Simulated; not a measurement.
**Hypothetical fluorite ZrS2: alloy series**

The reference is ZrS₂ in the fluorite structure (space group Fm-3m, No. 225; a = 6.263 Å; a hypothetical phase, not in the database extracts checked).

The other end (x = 1) is ZrSi₂ in the fluorite structure (space group Fm-3m, No. 225; a hypothetical phase, not in the database extracts checked): 20.78 Å³/atom, gap zero; this end may not be an ambient phase.

Si replaces a fraction x of S; each row is one arrangement (x, atoms in the cell, starting space group or random), fully relaxed.

Calculations: unnamed code, PBE, PAW, cutoff 420 eV, without spin-orbit coupling, earlier PAW set.

Notes on the quantities. mixing energy: to 0.01 eV only: unlike meshes or grids; against an end that may be hypothetical; deviation of the volume from the linear: Vegard-type) interpolation.

| change | mixing energy | shortest interatomic distance | deviation of the volume from the linear |
|---|---|---|---|
| base | – | 2.712 Å | – |
| x(Si) = 0.25, 6 atoms, P-4m2 | +0.12 eV/atom | 2.629 Å | +1.1 % |
| x(Si) = 0.5, 6 atoms, R-3m | +0.05 eV/atom | 2.581 Å | -4.6 % |
| x(Si) = 0.75, 6 atoms, R3m | -0.20 eV/atom | 2.541 Å | -7.6 % |

Each cell is one ordered arrangement of few atoms, which overstates ordering effects compared with a random alloy. No phonon test of stability was made. The final runs are not spin-polarised. ZrSi2, ZrSiS and Zr2Si3S have a high density of states at the Fermi level and may be magnetic at this level. At x(Si) = 0.5 the cell changed shape, and at x(Si) = 0.75 the atomic layers shifted, so far that both are no longer fluorite; their mixing energies and volume deviations include this change of structure. The zero or small gap of ZrS2 can change with the level of theory.
